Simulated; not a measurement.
Consider Al in the fcc (Cu type) structure (space group Fm-3m, No. 225; a = 3.9924 Å; relaxed with 0.1 eV smearing). Axes: x, y, z lie along the cube axes.

Computed with r2SCAN (PAW, no spin-orbit coupling), earlier PAW set.

It is then changed as follows: tensor shear ε_xz = +2.81 % (engineering shear γ = 0.0562); the atoms relax in the strained cell.

Predict the stress tensor and what it implies for the stiffness.

Stress of the strained cell less that of the base (GPa, compression positive):
```
    0.5     0.0    -2.8
    0.0     0.2     0.0
   -2.8     0.0     0.5
```

Then −Δσ/γ with γ = 2ε = 0.0562 gives secant stiffness values (nonlinear terms included at this strain): C55 ≈ 49 GPa.

As a check, the harmonic strain energy −½ V₀ Δσ:ε is 7.7 meV/atom; the computed energy rise is 7.3 meV/atom.

Whether these cells are dynamically stable was not tested.
